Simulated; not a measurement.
Adsorption energy and surface dipole of H on the 1x1 (0001) surface of TiB2 (cut with top plane Ti), one in a 2x2 cell, started at the site 'over B at depth 1.5 Å', worked from the runs' numbers; total energies count from the potentials' own zero.

The numbers are results of PBE (plane waves to 420 eV, PAW), not measurements.

Slab: 41 atoms, 9.6 Å thick at the start under the adsorbate (thin: gaps and levels are the slab's own); k 5x5x1, smearing 0.1 eV, dipole-corrected; 16 atoms held, the rest relaxed; held to the start's symmetry, so lower structures may exist; no spin, no spin-orbit, no U, no dispersion correction. At the end it is bonded to 3 Ti. In PBE it is, or lies within 0.03 eV of, the lowest of the starts that converged.

```tsv
quantity	value
slab with the adsorbate	-43783.404 eV
clean slab, same cell and mesh	-43766.319 eV
reference, ½ H2(g)	-15.872 eV
area of the cell	31.85 Å²
change of the step from the bottom to the top vacuum level	-0.149 eV
```

Q: What is the adsorption energy against this reference?

A: E(slab + adsorbate) − E(slab) − E(reference) = -1.21 eV, so in this state the adsorbate is more stable than in the reference, at a coverage of 3.14 a nm².

Q: What dipole does adsorption add to the slab along the outward normal (Helmholtz relation, ε₀ = 0.005526 e/(V·Å))?

A: p = −ε₀·A·ΔV = 0.026 e·Å = 0.13 D; its positive end points to the vacuum, which lowers the vacuum level.
